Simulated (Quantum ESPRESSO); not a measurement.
# A self-consistent single point of C (P6_3mc, 12 atoms in the cell) with Quantum ESPRESSO

Method: PBE, GBRV 1.5 ultrasoft (PBE) pseudopotentials (plane waves; Quantum ESPRESSO).

This input was run:

```fortran
&control
 calculation = 'scf'
 prefix = 'run'
 outdir = './tmp/'
 pseudo_dir = './'
 verbosity = 'high'
 tprnfor = .true.
 tstress = .true.
/
&system
 ibrav = 4
 celldm(1) = 4.6416399048
 celldm(3) = 12.006871976889
 nat = 12
 ntyp = 1
 ecutwfc = 40
 ecutrho = 200
 occupations = 'smearing'
 smearing = 'cold'
 degauss = 0.0099958
/
&electrons
 conv_thr = 1.0d-9
 mixing_beta = 0.4
/
ATOMIC_SPECIES
C     12.0110  c_pbe_v1.2.uspp.F.UPF
ATOMIC_POSITIONS crystal
C     0.6666666667    0.3333333333    0.9983700000
C     0.3333333333    0.6666666667    0.4983700000
C     0.6666666667    0.3333333333    0.4983700000
C     0.3333333333    0.6666666667    0.9983700000
C     0.6666666667    0.3333333333    0.7327900000
C     0.3333333333    0.6666666667    0.2327900000
C     0.6666666667    0.3333333333    0.2327900000
C     0.3333333333    0.6666666667    0.7327900000
C     0.0000000000    0.0000000000    0.6158400000
C     0.0000000000    0.0000000000    0.1158400000
C     0.6666666667    0.3333333333    0.6158400000
C     0.3333333333    0.6666666667    0.1158400000
K_POINTS automatic
12 12 1  0 0 0
```

Log, with long lists cut:

```
     G-vector sticks info
     --------------------
     sticks:   dense  smooth     PW     G-vecs:    dense   smooth      PW
     Sum         301     241     85                49823    35673    6717

     bravais-lattice index     =            4
     lattice parameter (alat)  =       4.6416  a.u.
     unit-cell volume          =    1039.8599 (a.u.)^3
     number of atoms/cell      =           12
     number of atomic types    =            1
     number of electrons       =        48.00
     number of Kohn-Sham states=           29
     kinetic-energy cutoff     =      40.0000  Ry
     charge density cutoff     =     200.0000  Ry
     scf convergence threshold =      1.0E-09
     mixing beta               =       0.4000
     number of iterations used =            8  plain     mixing
     Exchange-correlation= SLA  PW   PBE  PBE
                           (   1   4   3   4   0   0   0)

     crystal axes: (cart. coord. in units of alat)
               a(1) = (   1.000000   0.000000   0.000000 )
               a(2) = (  -0.500000   0.866025   0.000000 )
               a(3) = (   0.000000   0.000000  12.006872 )

     reciprocal axes: (cart. coord. in units 2 pi/alat)
               b(1) = (  1.000000  0.577350 -0.000000 )
               b(2) = (  0.000000  1.154701  0.000000 )
               b(3) = (  0.000000 -0.000000  0.083286 )

     ./c_pbe_v1.2.uspp.F.UPF
     Pseudo is Ultrasoft + core correction, Zval =  4.0
     Using radial grid of  721 points,  4 beta functions with:
     Q(r) pseudized with  8 coefficients,  rinner =    1.100   1.100   1.100

     atomic species   valence    mass     pseudopotential
     C                 4.00    12.01100     C ( 1.00)

     12 Sym. Ops. (no inversion) found ( 6 have fractional translation)

     point group C_6v (6mm)
     there are  6 classes
   Cartesian axes

     site n.     atom                  positions (alat units)
   [... lines left out ...]
         6        C      tau(   6) = (  0.3333333  0.6666667  0.2327900  )
         7        C      tau(   7) = (  0.6666667  0.3333333  0.2327900  )
         8        C      tau(   8) = (  0.3333333  0.6666667  0.7327900  )
         9        C      tau(   9) = (  0.0000000  0.0000000  0.6158400  )
        10        C      tau(  10) = (  0.0000000  0.0000000  0.1158400  )
        11        C      tau(  11) = (  0.6666667  0.3333333  0.6158400  )
        12        C      tau(  12) = (  0.3333333  0.6666667  0.1158400  )

     number of k points=    19  Marzari-Vanderbilt smearing, width (Ry)=  0.0100
                       cart. coord. in units 2pi/alat
        k(    1) = (   0.0000000   0.0000000   0.0000000), wk =   0.0138889
        k(    2) = (   0.0000000   0.0962250   0.0000000), wk =   0.0833333
        k(    3) = (   0.0000000   0.1924501   0.0000000), wk =   0.0833333
   [... 16 lines left out ...]

     Dense  grid:    49823 G-vectors     FFT dimensions: (  24,  24, 256)

     Smooth grid:    35673 G-vectors     FFT dimensions: (  20,  20, 240)

     Initial potential from superposition of free atoms

     starting charge      47.9995, renormalised to      48.0000

     negative rho (up, down):  3.789E-07 0.000E+00
     Self-consistent Calculation

     iteration #  1     ecut=    40.00 Ry     beta= 0.40
     Davidson diagonalization with overlap

---- Real-time Memory Report at c_bands before calling an iterative solver
           110 MiB given to the printing process from OS
            80 MiB allocation reported by mallinfo(arena+hblkhd)
------------------
     ethr =  1.00E-02,  avg # of iterations =  2.2

     negative rho (up, down):  5.482E-08 0.000E+00

     total energy              =    -137.92802841 Ry
     estimated scf accuracy    <       1.14456059 Ry

     iteration #  2     ecut=    40.00 Ry     beta= 0.40
     Davidson diagonalization with overlap

---- Real-time Memory Report at c_bands before calling an iterative solver
           154 MiB given to the printing process from OS
           123 MiB allocation reported by mallinfo(arena+hblkhd)
------------------
     ethr =  2.38E-03,  avg # of iterations =  2.0

     negative rho (up, down):  1.286E-06 0.000E+00

     total energy              =    -137.83371256 Ry
   [... lines left out ...]
     estimated scf accuracy    <       0.00925200 Ry

   [... 9 blocks of this kind left out ...]

     iteration # 13     ecut=    40.00 Ry     beta= 0.40
     Davidson diagonalization with overlap

---- Real-time Memory Report at c_bands before calling an iterative solver
           162 MiB given to the printing process from OS
           132 MiB allocation reported by mallinfo(arena+hblkhd)
------------------
     ethr =  2.96E-11,  avg # of iterations =  1.4

     negative rho (up, down):  8.706E-06 0.000E+00

     total energy              =    -137.87699304 Ry
     estimated scf accuracy    <          1.1E-09 Ry

     iteration # 14     ecut=    40.00 Ry     beta= 0.40
     Davidson diagonalization with overlap

---- Real-time Memory Report at c_bands before calling an iterative solver
           162 MiB given to the printing process from OS
           132 MiB allocation reported by mallinfo(arena+hblkhd)
------------------
     ethr =  2.35E-12,  avg # of iterations =  2.4

     negative rho (up, down):  8.832E-06 0.000E+00
     End of self-consistent calculation

          k = 0.0000 0.0000 0.0000 (  4481 PWs)   bands (ev):

   -16.1668 -16.1668 -16.0878 -16.0878 -15.9996 -15.9996  -4.7548  -4.7545
    -4.1998  -4.1991  -3.5773  -3.5770   0.4679   0.4679   0.4680   0.4680
     0.4696   0.4696   0.4697   0.4697   0.4822   0.4822   0.4822   0.4822
     6.6292   6.7676   7.4767   8.0237   8.6630

     occupation numbers
     1.0000   1.0000   1.0000   1.0000   1.0000   1.0000   1.0000   1.0000
     1.0000   1.0000   1.0000   1.0000   1.0000   1.0000   1.0000   1.0000
     1.0000   1.0000   1.0000   1.0000   1.0000   1.0000   1.0000   1.0000
     0.0000   0.0000   0.0000   0.0000   0.0000

          k = 0.0000 0.0962 0.0000 (  4474 PWs)   bands (ev):

   -16.0009 -16.0009 -15.9228 -15.9228 -15.8355 -15.8355  -4.5537  -4.5536
    -4.0021  -4.0015  -3.3843  -3.3839  -0.1880  -0.1880  -0.1833  -0.1831
    -0.1678  -0.1677   0.1234   0.1236   0.1269   0.1269   0.1412   0.1413
     6.8523   6.9921   7.6892   8.2394   8.8653

     occupation numbers
     1.0000   1.0000   1.0000   1.0000   1.0000   1.0000   1.0000   1.0000
     1.0000   1.0000   1.0000   1.0000   1.0000   1.0000   1.0000   1.0000
     1.0000   1.0000   1.0000   1.0000   1.0000   1.0000   1.0000   1.0000
     0.0000   0.0000   0.0000   0.0000   0.0000

   [... 17 blocks of this kind left out ...]

     the Fermi energy is     3.5120 ev

!    total energy              =    -137.87699304 Ry
     estimated scf accuracy    <          1.0E-10 Ry
     smearing contrib. (-TS)   =      -0.00036027 Ry
     internal energy E=F+TS    =    -137.87663278 Ry

     The total energy is F=E-TS. E is the sum of the following terms:
     one-electron contribution =    -429.83858322 Ry
     hartree contribution      =     232.55845245 Ry
     xc contribution           =     -43.72094348 Ry
     ewald contribution        =     103.12444148 Ry

     convergence has been achieved in  14 iterations

     negative rho (up, down):  8.832E-06 0.000E+00

     Forces acting on atoms (cartesian axes, Ry/au):

     atom    1 type  1   force =    -0.00000000   -0.00000000   -0.00179133
     atom    2 type  1   force =    -0.00000000   -0.00000000   -0.00179133
     atom    3 type  1   force =    -0.00000000   -0.00000000   -0.00118397
     atom    4 type  1   force =     0.00000000    0.00000000   -0.00118397
     atom    5 type  1   force =     0.00000000   -0.00000000    0.00124529
     atom    6 type  1   force =     0.00000000    0.00000000    0.00124529
     atom    7 type  1   force =     0.00000000    0.00000000    0.00188702
     atom    8 type  1   force =     0.00000000    0.00000000    0.00188702
     atom    9 type  1   force =     0.00000000   -0.00000000   -0.00009464
     atom   10 type  1   force =     0.00000000    0.00000000   -0.00009464
     atom   11 type  1   force =    -0.00000000   -0.00000000   -0.00006238
     atom   12 type  1   force =     0.00000000   -0.00000000   -0.00006238

     Total force =     0.004413     Total SCF correction =     0.000018

     negative rho (up, down):  8.832E-06 0.000E+00
          total   stress  (Ry/bohr**3)                   (kbar)     P=       24.21
   0.00021703   0.00000000   0.00000000           31.93        0.00        0.00
   0.00000000   0.00021703   0.00000000            0.00       31.93        0.00
   0.00000000   0.00000000   0.00005971            0.00        0.00        8.78

   JOB DONE.
```

The run converged in 14 iterations.

The cell is a hypothetical stacking, not bulk graphite: it holds two ABA-stacked graphene trilayers, separated by empty gaps much wider than the spacing of the layers within each. The printed pressure is averaged over this empty space too. The cell comes from a database of computed structures, without a prior relaxation at this level.

Cost on one core of a shared machine: roughly 40 s.
